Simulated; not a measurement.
**InP, thickness series**

Consider InP in the zinc blende structure (space group F-43m, No. 216; a = 5.9598 Å). Axes: x, y, z lie along the cube axes.

Free-standing slabs (2 atom(s) a layer) normal to [110] with 15 Å of vacuum; in-plane cell held at bulk.

The values are results of DFT with PBE, PAW potentials and a 420 eV plane-wave cutoff, no SOC, earlier PAW set, not measurements.

Candidates:
(a) 1 layer
(b) 7 layers
(c) 5 layers
(d) 4 layers

Before the change:

- Band gap = 0.44 eV

Order them by band gap, highest first.

(d) 4 layers (1.22 eV), (c) 5 layers (1.05 eV), (b) 7 layers (0.93 eV), (a) 1 layer (0.12 eV)

No phonon test of stability was made. A zero or small gap of InP can be the functional's error rather than a property of the material.
